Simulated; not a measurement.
Starting structure for the (221) surface of zinc-blende ZnS in its 1x1 cell (cut with top plane Zn, bottom plane S), relaxed from an ideal cut (the real face may reconstruct), with unlike faces, outermost plane spacing 0.45 Å in the ideal cut.

```
CELL_PARAMETERS angstrom
      3.84919     0.00000     0.00000
      0.00000    11.54758     0.00000
      0.00000     0.00000    27.50000
ATOMIC_POSITIONS crystal
  S  0.00000 0.38889 0.29380
  Zn 0.50000 0.27778 0.31030
  S  0.50000 0.66667 0.32680
  Zn 0.00000 0.55556 0.34329
  S  0.00000 0.94444 0.35979
  Zn 0.50000 0.83333 0.37628
  S  0.50000 0.22222 0.39278
  Zn 0.00000 0.11111 0.40927
  S  0.00000 0.50000 0.42577
  Zn 0.50000 0.38889 0.44227
  S  0.50000 0.77778 0.45876
  Zn 0.00000 0.66667 0.47526
  S  0.00000 0.05556 0.49175
  Zn 0.50000 0.94444 0.50825
  S  0.50000 0.33333 0.52474
  Zn 0.00000 0.22222 0.54124
  S  0.00000 0.61111 0.55773
  Zn 0.50000 0.50000 0.57423
  S  0.50000 0.88889 0.59073
  Zn 0.00000 0.77778 0.60722
  S  0.00000 0.16667 0.62372
  Zn 0.50000 0.05556 0.64021
  S  0.50000 0.44444 0.65671
  Zn 0.00000 0.33333 0.67320
  S  0.00000 0.72222 0.68970
  Zn 0.50000 0.61111 0.70620
```

Computed with PBE (plane waves to 420 eV, PAW).

Model: 26-atom slab, S13Zn13, 11.3 Å thick at the start, 7x3x1 mesh, Fermi-Dirac 0.025 eV, dipole correction, all atoms relaxed; start symmetry kept, larger cells not searched; no spin, no spin-orbit, no U.

**Question.** Which atoms move most when this structure relaxes, how far, and what energy is gained?

**Answer.** the energy falls by 2.06 eV; S ended outermost. Moves over a fifth of the largest (Å, atoms counted from 1):

```tsv
atom	Δx	Δy	Δz
Zn2	0.00	0.44	0.41
Zn26	0.00	0.27	-0.35
Zn24	0.00	0.12	-0.37
Zn22	0.00	-0.01	-0.38
Zn4	0.00	0.06	-0.34
S21	0.00	-0.10	0.31
S25	0.00	0.14	0.28
Zn6	0.00	0.01	-0.29
S23	0.00	-0.01	0.28
S15	0.00	-0.06	0.22
Zn20	0.00	-0.06	0.20
S7	0.00	-0.07	0.19
Zn8	0.00	-0.13	-0.14
S17	0.00	0.00	0.16
S19	0.00	-0.11	0.08
S9	0.00	-0.07	0.11
S13	0.00	-0.08	0.11
Zn14	0.00	-0.10	-0.09
Zn16	0.00	-0.05	-0.12
```

Path of the relaxation:

```tsv
step	E − E_final (eV)
1	2.062
2	1.082
3	0.317
4	0.061
5	0.043
6	0.005
7	0.001
9	0.000
```
